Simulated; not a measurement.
Unnamed-code run on a (100) slab of TiO2 (cut from a parent of space group no. 136; 12 atoms in the cell): self-consistent single point.

Method of the run: PBE (plane waves, PAW; the unnamed code).

The change in words: vacuum of 3 angstrom (first run: 14 Å). Reference geometry:
```yaml
crystal:
  lattice:
    - [4.57623, 0.00000, 0.00000]
    - [0.00000, 2.95112, 0.00000]
    - [0.00000, 0.00000, 22.64900]
  atoms:
    - { symbol: Ti, position: [0.00000, 0.00000, 0.44949] }
    - { symbol: Ti, position: [0.50000, 0.50000, 0.34846] }
    - { symbol: O, position: [0.30500, 0.00000, 0.30906] }
    - { symbol: O, position: [0.19500, 0.50000, 0.41009] }
    - { symbol: O, position: [0.80500, 0.50000, 0.48889] }
    - { symbol: O, position: [0.69500, 0.00000, 0.38786] }
    - { symbol: Ti, position: [0.00000, 0.00000, 0.65154] }
    - { symbol: Ti, position: [0.50000, 0.50000, 0.55051] }
    - { symbol: O, position: [0.30500, 0.00000, 0.51111] }
    - { symbol: O, position: [0.19500, 0.50000, 0.61214] }
    - { symbol: O, position: [0.80500, 0.50000, 0.69094] }
    - { symbol: O, position: [0.69500, 0.00000, 0.58991] }
```

Reference input (self-consistent single point, DFT, PBE, plane waves, default PAW files): basis.ecutwfc = 420 eV; kpoints.mp_grid.grid = 4 7 1; hamiltonian.xc = pbe; hamiltonian.pseudopotentials = {kind: paw} (the program's default PAW files); scf.occupations.method = fermi_dirac; scf.occupations.width = 0.05 eV. This run's input differs from it in these lines:

Unnamed-code input:
```diff
@@ -4,16 +4,16 @@
     - [0.000000, 2.951120, 0.000000]
-    - [0.000000, 0.000000, 22.648999]
+    - [0.000000, 0.000000, 11.649019]
   atoms:
-    - { symbol: Ti, position_ang: [0.000000, 0.000000, 10.180408] }
-    - { symbol: Ti, position_ang: [2.288115, 1.475560, 7.892315] }
-    - { symbol: O, position_ang: [1.395750, 0.000000, 6.999990] }
-    - { symbol: O, position_ang: [0.892365, 1.475560, 9.288105] }
-    - { symbol: O, position_ang: [3.683865, 1.475560, 11.072801] }
-    - { symbol: O, position_ang: [3.180480, 0.000000, 8.784686] }
-    - { symbol: Ti, position_ang: [0.000000, 0.000000, 14.756684] }
-    - { symbol: Ti, position_ang: [2.288115, 1.475560, 12.468500] }
-    - { symbol: O, position_ang: [1.395750, 0.000000, 11.576198] }
-    - { symbol: O, position_ang: [0.892365, 1.475560, 13.864313] }
-    - { symbol: O, position_ang: [3.683865, 1.475560, 15.649009] }
-    - { symbol: O, position_ang: [3.180480, 0.000000, 13.360894] }
+    - { symbol: Ti, position_ang: [0.000000, 0.000000, 4.680413] }
+    - { symbol: Ti, position_ang: [2.288115, 1.475560, 2.392324] }
+    - { symbol: O, position_ang: [1.395750, 0.000000, 1.499998] }
+    - { symbol: O, position_ang: [0.892365, 1.475560, 3.788110] }
+    - { symbol: O, position_ang: [3.683865, 1.475560, 5.572809] }
+    - { symbol: O, position_ang: [3.180480, 0.000000, 3.284697] }
+    - { symbol: Ti, position_ang: [0.000000, 0.000000, 9.256695] }
+    - { symbol: Ti, position_ang: [2.288115, 1.475560, 6.968513] }
+    - { symbol: O, position_ang: [1.395750, 0.000000, 6.076210] }
+    - { symbol: O, position_ang: [0.892365, 1.475560, 8.364322] }
+    - { symbol: O, position_ang: [3.683865, 1.475560, 10.149021] }
+    - { symbol: O, position_ang: [3.180480, 0.000000, 7.860909] }
 basis:
```

Output (repeated stretches shortened):

```
SCF iter   1: F=—  HF=-14552.299631 eV  |F-HF|=—  |Δ(HF+E_count)|=         —  Δρ=4.39e-3  dr2=3.12e-2  ethr=1.77e-3  ⟨swp⟩=5.1  Hψ=2767  notcnv=0
all-band conjugate gradients solve this SCF's bands
preconditioner: auto → Resta (q_TF=auto, 2.513 Å⁻¹)
SCF iter   2: F=—  HF=-14552.299682 eV  |F-HF|=—  |Δ(HF+E_count)|=   5.05e-5  Δρ=3.10e-3  dr2=1.16e-2  ethr=3.25e-5  ⟨swp⟩=2.0  Hψ=1218  notcnv=0  defer=55
   [... lines left out ...]
SCF iter   7: F=—  HF=-14552.300138 eV  |F-HF|=—  |Δ(HF+E_count)|=   4.26e-5  Δρ=6.46e-5  dr2=8.06e-6  ethr=3.82e-8  ⟨swp⟩=2.0  Hψ=992  notcnv=0  defer=48
SCF iter   8: F=—  HF=-14552.300142 eV  |F-HF|=—  |Δ(HF+E_count)|=   3.92e-6  Δρ=3.09e-5  dr2=1.88e-6  ethr=8.39e-9  ⟨swp⟩=2.0  Hψ=951  notcnv=0  defer=48
SCF iter   9: F=—  HF=-14552.300144 eV  |F-HF|=—  |Δ(HF+E_count)|=   1.63e-6  Δρ=1.06e-5  dr2=2.53e-7  ethr=1.96e-9  ⟨swp⟩=2.0  Hψ=941  notcnv=0  defer=48
SCF iter  10: F=-14552.300144 eV  HF=-14552.300144 eV  |F-HF|=6.67e-9  |Δ(HF+E_count)|=   1.20e-7  Δρ=5.21e-6  dr2=5.25e-8  ethr=1.04e-10  ⟨swp⟩=10.3  Hψ=2859  notcnv=0
SCF 1 converged in 10 iterations: F = -14552.300144 eV  dr2 = 5.25e-8
Free energy (F): -14552.300144 eV
Internal energy: -14552.300144 eV  (E = F + TS)
E sigma→0 (E₀):  -14552.300144 eV
Fermi energy:    6.708866 eV
--- Forces (eV/Å), atoms counted from 1 ---
  atom   1  Ti    -0.17675761    -0.00000000    -0.05524598
  atom   2  Ti    -3.61363703    -0.00000000    -0.83636508
  atom   3  O      1.93315761    -0.00000000     0.57137586
  atom   4  O      0.60201362     0.00000000    -0.48447427
  atom   5  O      0.03804076     0.00000000    -0.03066188
  atom   6  O      1.21713559     0.00000000     0.00446587
  atom   7  Ti    -3.61363703    -0.00000000     0.83636508
  atom   8  Ti    -0.17675761    -0.00000000     0.05524598
  atom   9  O      0.03804076     0.00000000     0.03066188
   [... lines left out ...]
  atom  12  O      0.60201362     0.00000000     0.48447427
--- Stress (GPa, compression-positive) ---
        1.052197       0.000000      -0.000000
        0.000000      -1.697857       0.000000
       -0.000000       0.000000       1.372317
  P = ⅓ Tr σ = 0.2422 GPa (2.422 kbar)
  The stress holds the Pulay correction. Without it, at fixed plane waves, as pw.x and ABINIT print it: P = -0.3492 GPa
```

The run converged in 10 iterations. Against the reference run the free energy falls by 7.6 meV/atom, the largest force goes from 3.778 to 3.709 eV/Å and the gap on the mesh goes from 2.315 to 2.298 eV.

The starting cell has typed, rounded lattice constants, without a prior relaxation at this level. The slab is cut from that crystal, and its faces are unrelaxed. Its lattice was rescaled by up to half a per cent. Spin polarisation is off, though cut faces can carry moments; a gap of a slab can lie between surface states. Forces in this geometry exceed 1 eV/Å.
